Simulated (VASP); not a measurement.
**PdIn: energy against strain**

PdIn (CsCl type, Pm-3m, 18.073 Å³/atom and stress up to 0.07 GPa in the relaxed cell, cube axes along x, y and z) under a strain ε along a cube axis (axis z), the other axes held. PBE in VASP (plane waves, PAW), 480 eV, 14×14×14 Γ-centred mesh, Methfessel-Paxton smearing 0.10 eV; ions are relaxed, or left where forces stay under 0.02 eV/Å, within the symmetry of each cell. Against the start cell, which lies near the measured one, the relaxed cell differs by 5.3 % in volume; the values below rest on it.

Here s stands for strain and y for E less E0.

| strain (%) | E less E0 (meV/atom) |
|---|---|
| -1.50 | 1.34 |
| -1.00 | 0.54 |
| -0.50 | 0.11 |
| 0.00 | 0.00 |
| 0.50 | 0.17 |
| 1.00 | 0.62 |
| 1.50 | 1.35 |
| 3.00 | ? |

Fit y of the 7 rows that show it with a parabola. Least squares gives y = -0.010 + 0.0179·s + 0.6005·s². Residuals (row less fit): 0.026, -0.033, -0.021, 0.010, 0.021, 0.012, -0.018; standard error 0.028 (degrees of freedom: 4). Twice the quadratic coefficient over the volume, 2 × 0.6005 meV × 10⁴ × 0.1602 / 18.073 Å³, is the elastic constant C11 = about 110 GPa.

What does the fit predict for y at s = 3.00, and how far is the calculated value from it?

y = -0.010 + 0.0179 × 3.0 + 0.6005 × 3.0² = 5.448 meV/atom. The calculation gives 5.56 meV/atom, 0.112 meV/atom above the prediction (2.0 % of the calculated value). The row lies outside the fitted rows, so this is an extrapolation. From the scatter of the fitted rows alone, a prediction at this place has a standard error of 0.108 meV/atom, so the miss is 1.0 times that.

A polynomial of degree 3 through the 12 other runs of the series gives 5.17 there, further from the calculated value than the parabola is. In a metal these values are sensitive to mesh and smearing, and only one mesh and smearing were run, so the miss can't be read as anharmonicity; energies are taken to zero smearing, stresses follow the free energy. The runs aren't spin-polarised. For PdIn: the electron count is odd and the run is not spin-polarised, which forces a metal. Rows are the converged runs of the series near zero and its far end, less any whose ions stayed unrelaxed beside relaxed ones; series whose fitted rows scatter by over a few per cent of the range, as at a crossing or softening among them, aren't shown in this form. Most that stay on the fit to the last digits aren't either.
